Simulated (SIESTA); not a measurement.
SIESTA run on a sheet of TiS2 (3 atoms in the cell): self-consistent single point.

Method of the run: GGA PBE, numerical atomic orbitals DZP, PseudoDojo PBE standard norm-conserving potentials (rewritten from UPF to PSML) run with SIESTA 5.4.2.

```xyz
3
Lattice="3.4237 0.0000 0.0000 -1.7119 2.9651 0.0000 0.0000 0.0000 16.7837" Properties=species:S:1:pos:R:3 pbc="T T T"
Ti    -0.0011    -0.0127     8.4296
S      0.0120     1.9587     9.7727
S      1.7010     1.0190     6.9733
```

Reference input (self-consistent single point, DFT, GGA PBE, numerical atomic orbitals DZP, PseudoDojo PBE standard norm-conserving potentials (rewritten from UPF to PSML)): XC.functional = GGA; XC.authors = PBE; potentials = PseudoDojo PBE standard; PAO.BasisSize = DZP; PAO.EnergyShift = 0.01 Ry; MeshCutoff = 350 Ry; kgrid.MonkhorstPack = 8 8 1; OccupationFunction = MP; OccupationMPOrder = 0; ElectronicTemperature = 1578.21 K; MaxSCFIterations = 150; SCF.Mixer.Method = Pulay. This run's input differs from it in these lines:

```diff
@@ -29,4 +29,4 @@
 %block kgrid.MonkhorstPack
-    8   0   0  0.0
-    0   8   0  0.0
+    6   0   0  0.0
+    0   6   0  0.0
     0   0   1  0.0
```

The program printed (abridged):

```
        iscf     Eharris(eV)        E_KS(eV)     FreeEng(eV)     dDmax    Ef(eV) dHmax(eV)
   scf:    1    -2195.159556    -2209.821871    -2209.821871  1.681324 -4.508870 17.686505
   scf:    2    -2216.003001    -2215.888128    -2215.897692  0.318643 -5.275824  2.004959
   scf:    3    -2216.207740    -2216.150291    -2216.158568  0.060117 -5.123518  1.000856
   scf:    4    -2216.246213    -2216.233896    -2216.245151  0.041552 -5.128836  0.488391
   scf:    5    -2216.290960    -2216.272307    -2216.283639  0.016262 -5.109832  0.276298
   [... 2 lines left out ...]
   scf:    8    -2216.274030    -2216.275979    -2216.286850  0.005719 -5.186662  0.184749
   scf:    9    -2216.274690    -2216.276225    -2216.287440  0.005377 -5.197065  0.098900
   scf:   10    -2216.276750    -2216.276600    -2216.287694  0.001906 -5.193613  0.000752
   scf:   11    -2216.276598    -2216.276599    -2216.287694  0.000031 -5.193587  0.000886
SCF Convergence by DM+H criterion
max |DM_out - DM_in|         :     0.0000311572
max |H_out - H_in|      (eV) :     0.0008859292
SCF cycle converged after 11 iterations

Using DM_out to compute the final energy and forces

siesta: E_KS(eV) =            -2216.2766

siesta: E_KS - E_eggbox =     -2216.2766

siesta: Atomic forces (eV/Ang):
     1    0.021384   -0.047170   -0.743355
     2   -0.084661    0.168246    0.651873
     3    0.062522   -0.121865    0.089198
   Tot   -0.000755   -0.000789   -0.002284
   Max    0.743355
   Res    0.340325    sqrt( Sum f_i^2 / 3N )
   Max    0.743355    constrained

Stress tensor Voigt[x,y,z,yz,xz,xy] (kbar):        4.31        2.03       -7.05       -3.78        1.92       -0.63
(Free)E + p*V (eV/cell)    -2216.2628
Target enthalpy (eV/cell)    -2216.2877

   [... lines left out ...]
siesta: FreeEng =     -2216.287694
   [... lines left out ...]

siesta: Cell volume =        170.381434 Ang**3

siesta: Pressure (static):
siesta:                Solid            Molecule  Units
siesta:           0.00000159         -0.00002095  Ry/Bohr**3
siesta:           0.00014607         -0.00192382  eV/Ang**3
siesta:           0.23402441         -3.08230463  kBar

siesta: Electric dipole (a.u.)  =    0.000000    0.000000    0.041707
siesta: Electric dipole (Debye) =    0.000000    0.000000    0.106010
```

The run converged in 11 iterations. Against the reference run the free energy goes up by 6.3 meV/atom and the largest force hardly changes (0.747 to 0.745 eV/Å).

The starting cell was generated: these elements placed on a structure prototype, without a prior relaxation; it need not be a known phase or ordering of this composition. Its atoms were displaced at random. Spin polarisation is off, so a magnetic state, if there is one, cannot be reached. Values carry the incompleteness of an atom-centred basis.
